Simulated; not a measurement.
## Input and output of a self-consistent single point for the (110) slab of W (cut from a parent of space group no. 229; 5 atoms in the cell) (unnamed code)

Computed with PBE, PAW files (plane waves; the unnamed code).

This input was run:

Unnamed-code input:
```yaml
crystal:
  lattice:
    - [2.72295700, 0.00000000, 0.00000000]
    - [-3.63060900, 2.56722900, 0.00000000]
    - [0.00000000, 0.00000000, 22.89318400]
  atoms:
    - { symbol: W, position: [0.00000000, 0.00000000, 0.30576800] }
    - { symbol: W, position: [1.00000000, 0.50000000, 0.40288400] }
    - { symbol: W, position: [0.00000000, 0.00000000, 0.50000000] }
    - { symbol: W, position: [1.00000000, 0.50000000, 0.59711600] }
    - { symbol: W, position: [0.00000000, 0.00000000, 0.69423200] }
basis:
  ecutwfc: 420.0
kpoints:
  mp_grid: { grid: [10, 10, 1] }
hamiltonian:
  xc: pbe
  pseudopotentials: { paw: { folder: ./paw }, kind: paw }
scf:
  occupations: { method: fermi_dirac, width: 0.1 }
output:
  forces: true
  eigenvalues: true
  stress: true
```

Output, abridged:

```
WARN dft: RAYON_NUM_THREADS=1 ignored (pool sized by the plan → 1); use --threads N
Pseudopotentials: kind: paw
Pseudopotential: W, paw, valence charge 14
Crystal: 5 atoms, lattice volume = 160.034 Å³
Basis set: ecut = 420 eV, 3175 PW (Γ), exchange–correlation on 40×60×320 points (8 copies of the dense FFT grid, shifted against one another)
Bands: 42, of which v1, the nominal top of the filled ones, is band 35 counted from 1 (34 counted from 0)
Symmetry: 8 space group operations
Space group: Cmmm (ITA 65), of the structure as read, at distance tolerance 5.4e-5 Å
k-points: 31 of 100
Initial density: superposition of atomic densities (neutral atoms: chi_scale 0, normalization atom)
Initial wavefunctions: pseudopotential atomic-orbital guess
Eigensolver: davidson
Functional: x = pbe(κ = 0.804, μ = 0.2195149727645171), c = pbe(β = 0.06672455060314922)
SCF iter   1: F=—  HF=-51928.613473 eV  |F-HF|=—  |Δ(HF+E_count)|=         —  Δρ=4.77e-2  dr2=1.76e1  ethr=3.10e-3  ⟨swp⟩=8.3  Hψ=13806  notcnv=0  defer=17
all-band conjugate gradients solve this SCF's bands
automatic band count: the SCF goes on with 49 bands, as 42 were too few: the levels above may hold too much charge
preconditioner: auto → LDOS
SCF iter   2: F=—  HF=-51927.118047 eV  |F-HF|=—  |Δ(HF+E_count)|=    1.50e0  Δρ=2.49e-2  dr2=2.36e0  ethr=3.10e-3  ⟨swp⟩=3.6  Hψ=4036  notcnv=0  defer=51
SCF iter   3: F=—  HF=-51926.773815 eV  |F-HF|=—  |Δ(HF+E_count)|=   3.44e-1  Δρ=7.09e-3  dr2=2.70e-1  ethr=3.10e-3  ⟨swp⟩=3.7  Hψ=3541  notcnv=0  defer=51
SCF iter   4: F=—  HF=-51926.719077 eV  |F-HF|=—  |Δ(HF+E_count)|=   5.47e-2  Δρ=2.03e-3  dr2=1.03e-2  ethr=3.85e-4  ⟨swp⟩=2.2  Hψ=2438  notcnv=0  defer=51
SCF iter   5: F=—  HF=-51926.720034 eV  |F-HF|=—  |Δ(HF+E_count)|=   9.56e-4  Δρ=8.03e-4  dr2=2.71e-3  ethr=1.48e-5  ⟨swp⟩=2.8  Hψ=2610  notcnv=0  defer=51
SCF iter   6: F=—  HF=-51926.719856 eV  |F-HF|=—  |Δ(HF+E_count)|=   1.78e-4  Δρ=1.65e-4  dr2=3.50e-4  ethr=3.88e-6  ⟨swp⟩=2.2  Hψ=2020  notcnv=0  defer=51
SCF iter   7: F=—  HF=-51926.719857 eV  |F-HF|=—  |Δ(HF+E_count)|=   1.09e-6  Δρ=7.71e-5  dr2=1.95e-5  ethr=5.00e-7  ⟨swp⟩=2.0  Hψ=1812  notcnv=0  defer=51
SCF iter   8: F=—  HF=-51926.719932 eV  |F-HF|=—  |Δ(HF+E_count)|=   7.44e-5  Δρ=1.90e-5  dr2=2.71e-6  ethr=2.79e-8  ⟨swp⟩=2.6  Hψ=2428  notcnv=0  defer=51
SCF iter   9: F=-51926.719932 eV  HF=-51926.719932 eV  |F-HF|=3.92e-8  |Δ(HF+E_count)|=   4.62e-7  Δρ=6.01e-6  dr2=4.20e-8  ethr=1.43e-10  ⟨swp⟩=13.0  Hψ=8339  notcnv=0
SCF 1 converged in 9 iterations: F = -51926.719932 eV  dr2 = 4.20e-8
SCF converged after 9 iterations
Free energy (F): -51926.719932 eV
Harris-Foulkes:  -51926.719932 eV  (|F-HF|=3.92e-8)
Internal energy: -51926.582168 eV  (E = F + TS)
E sigma→0 (E₀):  -51926.651050 eV
Entropy (-TS):   -0.137764 eV (-27.553 meV/atom)
Fermi energy:    8.729299 eV
--- Per-component energies (eV) ---
  E_band       = -1374.374203
  E_kinetic    = 2106.146803
  E_local      = -68121.918411  (includes V_loc(G=0)·N_el)
  E_nonlocal   = -125.824937
  E_hartree    = 33366.420523
  E_xc         = -1335.632975
  E_vxc        = -1152.815338  (∫ρ·V_xc dr)
  E_paw        = -42889.422925  (= ΣΔE_a)
  E_vpaw       = -812.798613  (= ΣTr[D̂ρ^β])
  E_aug_tail   = 0.000739  (compensation charges beyond the density's cutoff)
  E_ewald      = 25073.649017
  E_smearing   = -0.137764  (= −TS)
  E_closure    = 0.000000  (closes the sum)
  Σ components = -51926.719932   (vs F -51926.719932, Δ=0.00e0)
--- Forces (eV/Å), atoms counted from 1 ---
  atom   1  W      0.00000000    -0.00000000     0.12844766
  atom   2  W     -0.00000000    -0.00000000    -0.69534996
  atom   3  W      0.00000000     0.00000000     0.00000000
  atom   4  W      0.00000000     0.00000000     0.69534996
  atom   5  W     -0.00000000     0.00000000    -0.12844766
  max |Σ_I F_I| component: 1.11e-16 eV/Å
--- Stress (GPa, compression-positive) ---
        0.515816      -0.740334       0.000000
       -0.740334      -0.007678       0.000000
        0.000000       0.000000       1.951897
  P = ⅓ Tr σ = 0.8200 GPa (8.200 kbar)
  The stress holds the Pulay correction. Without it, at fixed plane waves, as pw.x and ABINIT print it: P = 0.7746 GPa
--- Band table (eV; the first three rows and the last of 31) ---
  k-point 0: bands = ["-65.4830", "-65.4482", "-65.3726", "-65.2247", "-65.2243", "-30.2912", "-30.0198", "-29.6591", "-29.4387", "-29.3256", "-29.3215", "-29.1332", "-29.0922", "-29.0783", "-29.0780", "-29.0444", "-28.9236", "-28.9150", "-28.7504", [...]
  k-point 1: bands = ["-65.4733", "-65.4406", "-65.3676", "-65.2184", "-65.2180", "-30.2567", "-30.0111", "-29.6953", "-29.4742", "-29.3894", "-29.3268", "-29.1521", "-29.1401", "-29.1214", "-29.1199", "-29.0813", "-28.9719", "-28.9567", "-28.7943", [...]
  k-point 2: bands = ["-65.4473", "-65.4207", "-65.3550", "-65.2019", "-65.2017", "-30.1658", "-30.0130", "-29.8236", "-29.6330", "-29.5475", "-29.3747", "-29.2961", "-29.2937", "-29.1945", "-29.1728", "-29.1452", "-29.0721", "-29.0650", "-28.8382", [...]
  k-point 30: bands = ["-65.3405", "-65.3171", "-65.2552", "-65.1018", "-65.1017", "-30.3923", "-30.2777", "-30.1049", "-29.9492", "-29.9011", "-29.8716", "-29.8660", "-29.8141", "-29.7071", "-29.6025", "-29.4506", "-29.3891", "-29.3757", [...]
```

The run converged in 9 iterations.

The starting cell has typed, rounded lattice constants, without a prior relaxation at this level. The slab is cut from that crystal, and its faces are unrelaxed. Its lattice was rescaled by up to half a per cent. Spin-orbit coupling is off. Spin polarisation is off.
